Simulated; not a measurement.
Base system: CdGa$_{2}$Se$_{4}$ (space group I-4, No. 82).

```
CELL_PARAMETERS angstrom
     -2.86313     2.86313     5.39049
      2.86313    -2.86313     5.39049
      2.86313     2.86313    -5.39049
ATOMIC_POSITIONS crystal
  Se 0.39539 0.41686 0.53253
  Se 0.58314 0.11567 0.97852
  Se 0.88433 0.86285 0.46747
  Se 0.13715 0.60461 0.02148
  Ga 0.75000 0.25000 0.50000
  Ga 0.50000 0.50000 0.00000
  Cd 0.00000 0.00000 0.00000
```

Calculations: plane-wave PAW DFT at the PBEsol level (unnamed code 420 eV), spin-orbit coupling left out.

Strains are applied to the cell and any free atomic positions relax.

One change was made to it. Results:

The pressure (mean of the normal stresses, compression positive) goes from zero to -2.65 GPa; the valence-band top at Γ (three highest levels, from the VBM) changes from 0.00, 0.00, -0.19 eV to 0.00, 0.00, -0.04 eV; the band gap falls by 0.14 eV to 1.23 eV; the energy rises by 21 meV/atom.

Q: Which change produced these results?
A) isotropic strain +2.25 %
B) isotropic strain +0.75 %
C) isotropic strain +3.00 %
D) isotropic strain +1.50 %

A: C, isotropic strain +3.00 %. For comparison, the band gap in the other runs: isotropic strain +0.75 % gives 1.34 eV; isotropic strain +1.50 % gives 1.31 eV; isotropic strain +2.25 % gives 1.27 eV.

No phonon test of stability was made.
